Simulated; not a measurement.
Consider interstitial H in orthorhombic CsSnBr3, charge state +1. Computed with PBE, PAW (plane waves to 420 eV).

Cell of 80 host sites held at the relaxed PBE lattice; one k-point at (0.250, 0.250, 0.250); Fermi-Dirac width 0.01 eV, spin-restricted; finite-size errors left in. No zero-point or tunnelling terms. Spin-orbit coupling is left out. The charge state is imposed; whether it is stable for some Fermi level was not computed. Sites that were not tried may lie lower. The start lies 0.11 eV above the lowest site run (PBE).

Barriers: single points on a 2×2×2 k-point mesh shifted by half a step at the bands' geometries.

Relaxed starting cell (atoms counted from 1):

```yaml
crystal:
  lattice:
    - [16.73067, 0.00000, 0.00000]
    - [0.00000, 11.76280, 0.00000]
    - [0.00000, 0.00000, 16.42909]
  atoms:
    - { symbol: Cs, position: [0.48494, 0.75223, 0.00321] }
    - { symbol: Cs, position: [0.48136, 0.75248, 0.50323] }
    - { symbol: Cs, position: [0.98218, 0.75259, 0.99457] }
    - { symbol: Cs, position: [0.97655, 0.75230, 0.52503] }
    - { symbol: Cs, position: [0.24697, 0.75048, 0.24519] }
    - { symbol: Cs, position: [0.23450, 0.75213, 0.74299] }
    - { symbol: Cs, position: [0.71964, 0.75530, 0.24459] }
    - { symbol: Cs, position: [0.73137, 0.75283, 0.74632] }
    - { symbol: Cs, position: [0.28178, 0.25067, 0.25469] }
    - { symbol: Cs, position: [0.27458, 0.25158, 0.75796] }
    - { symbol: Cs, position: [0.74122, 0.25373, 0.25968] }
    - { symbol: Cs, position: [0.76619, 0.25197, 0.75195] }
    - { symbol: Cs, position: [0.02458, 0.25023, 0.50510] }
    - { symbol: Cs, position: [0.02907, 0.25422, 0.96142] }
    - { symbol: Cs, position: [0.51322, 0.25196, 0.50316] }
    - { symbol: Cs, position: [0.52377, 0.25204, 0.99762] }
    - { symbol: Sn, position: [0.99737, 0.51657, 0.25705] }
    - { symbol: Sn, position: [0.00003, 0.50306, 0.74823] }
    - { symbol: Sn, position: [0.49894, 0.50310, 0.24965] }
    - { symbol: Sn, position: [0.49744, 0.50246, 0.75461] }
    - { symbol: Sn, position: [0.00096, 0.97961, 0.25692] }
    - { symbol: Sn, position: [0.99999, 0.00186, 0.74921] }
    - { symbol: Sn, position: [0.49901, 0.00184, 0.25008] }
    - { symbol: Sn, position: [0.49849, 0.00276, 0.75439] }
    - { symbol: Sn, position: [0.24712, 0.99930, 0.00194] }
    - { symbol: Sn, position: [0.25053, 0.00284, 0.49953] }
    - { symbol: Sn, position: [0.75088, 0.00173, 0.00045] }
    - { symbol: Sn, position: [0.74677, 0.00091, 0.50158] }
    - { symbol: Sn, position: [0.24651, 0.50369, 0.00156] }
    - { symbol: Sn, position: [0.25003, 0.49977, 0.49805] }
    - { symbol: Sn, position: [0.75161, 0.50328, 0.00056] }
    - { symbol: Sn, position: [0.74567, 0.50474, 0.50198] }
    - { symbol: Br, position: [0.25454, 0.75107, 0.47728] }
    - { symbol: Br, position: [0.26056, 0.75091, 0.97636] }
    - { symbol: Br, position: [0.75918, 0.75290, 0.47645] }
    - { symbol: Br, position: [0.75225, 0.75247, 0.97677] }
    - { symbol: Br, position: [0.01982, 0.73951, 0.30090] }
    - { symbol: Br, position: [0.00132, 0.75229, 0.76419] }
    - { symbol: Br, position: [0.49158, 0.75223, 0.26877] }
    - { symbol: Br, position: [0.50181, 0.75240, 0.77444] }
    - { symbol: Br, position: [0.50754, 0.25223, 0.23079] }
    - { symbol: Br, position: [0.50439, 0.25227, 0.73114] }
    - { symbol: Br, position: [0.95667, 0.22384, 0.17461] }
    - { symbol: Br, position: [0.99852, 0.25230, 0.73221] }
    - { symbol: Br, position: [0.24092, 0.25071, 0.02254] }
    - { symbol: Br, position: [0.25174, 0.25083, 0.52657] }
    - { symbol: Br, position: [0.74997, 0.25216, 0.02764] }
    - { symbol: Br, position: [0.73983, 0.25287, 0.51713] }
    - { symbol: Br, position: [0.35910, 0.51642, 0.14019] }
    - { symbol: Br, position: [0.36401, 0.52217, 0.64661] }
    - { symbol: Br, position: [0.86752, 0.55712, 0.15372] }
    - { symbol: Br, position: [0.85755, 0.52024, 0.64221] }
    - { symbol: Br, position: [0.35994, 0.98626, 0.13972] }
    - { symbol: Br, position: [0.36275, 0.98134, 0.64317] }
    - { symbol: Br, position: [0.86575, 0.96040, 0.14745] }
    - { symbol: Br, position: [0.85831, 0.98521, 0.64147] }
    - { symbol: Br, position: [0.11331, 0.96143, 0.10603] }
    - { symbol: Br, position: [0.10894, 0.97859, 0.60543] }
    - { symbol: Br, position: [0.61014, 0.97579, 0.10794] }
    - { symbol: Br, position: [0.61414, 0.97143, 0.60450] }
    - { symbol: Br, position: [0.39364, 0.47391, 0.39353] }
    - { symbol: Br, position: [0.39862, 0.47143, 0.89185] }
    - { symbol: Br, position: [0.90013, 0.46270, 0.38751] }
    - { symbol: Br, position: [0.89409, 0.48173, 0.89335] }
    - { symbol: Br, position: [0.14483, 0.03763, 0.35739] }
    - { symbol: Br, position: [0.14278, 0.01828, 0.85550] }
    - { symbol: Br, position: [0.63804, 0.01361, 0.36016] }
    - { symbol: Br, position: [0.64601, 0.02538, 0.86276] }
    - { symbol: Br, position: [0.39387, 0.03041, 0.39243] }
    - { symbol: Br, position: [0.39796, 0.03276, 0.89088] }
    - { symbol: Br, position: [0.90091, 0.03928, 0.38625] }
    - { symbol: Br, position: [0.89413, 0.02475, 0.89210] }
    - { symbol: Br, position: [0.11055, 0.53620, 0.10322] }
    - { symbol: Br, position: [0.10679, 0.52438, 0.60468] }
    - { symbol: Br, position: [0.60947, 0.52931, 0.10867] }
    - { symbol: Br, position: [0.61326, 0.53381, 0.60446] }
    - { symbol: Br, position: [0.14797, 0.46309, 0.35914] }
    - { symbol: Br, position: [0.14391, 0.48562, 0.85398] }
    - { symbol: Br, position: [0.63803, 0.49298, 0.36010] }
    - { symbol: Br, position: [0.64935, 0.47880, 0.86538] }
    - { symbol: H, position: [0.00035, 0.32422, 0.20447] }
```
Cell charge +1.

End state 1 differs by these moves (Å; atoms that move under 0.15 Å are left out):

```
atom  element     Δx     Δy     Δz
----  -------  -----  -----  -----
4          Cs   0.22   0.34  -0.25
5          Cs  -0.18   0.05   0.01
7          Cs   0.17   0.00  -0.01
11         Cs   0.30  -0.19  -0.24
13         Cs   0.14  -0.27   0.04
14         Cs  -0.11  -0.07   0.44
17         Sn   0.26  -0.27  -0.33
21         Sn   0.04   0.16  -0.14
29         Sn   0.19  -0.05  -0.07
32         Sn  -0.14   0.03   0.11
37         Br  -0.31   0.20  -0.39
39         Br   0.17  -0.02  -0.01
43         Br   0.75   0.42   0.71
47         Br  -0.03  -0.02  -0.16
50         Br  -0.21   0.00  -0.08
51         Br  -0.26  -0.42  -0.13
55         Br  -0.09   0.19  -0.10
57         Br  -0.10   0.03   0.11
58         Br   0.15   0.03   0.19
60         Br  -0.13   0.00   0.12
61         Br   0.04   0.06   0.15
63         Br   0.39   0.30   0.96
65         Br  -0.07  -0.19   0.06
70         Br  -0.13  -0.04   0.09
71         Br  -0.20   0.03   0.16
73         Br  -0.22  -0.04  -0.03
76         Br  -0.24   0.00  -0.04
77         Br   0.03   0.16  -0.36
79         Br   0.18  -0.11  -0.13
80         Br  -0.15   0.02  -0.22
81          H  -1.02   2.07   2.51
```

Task: What forward and backward barriers to end state 1 does PBE, PAW give?

Result: forward 0.36 eV, backward 0.47 eV; at the saddle point atom 81 has neighbours Sn at 1.71 Å. The saddle point's order was not checked.
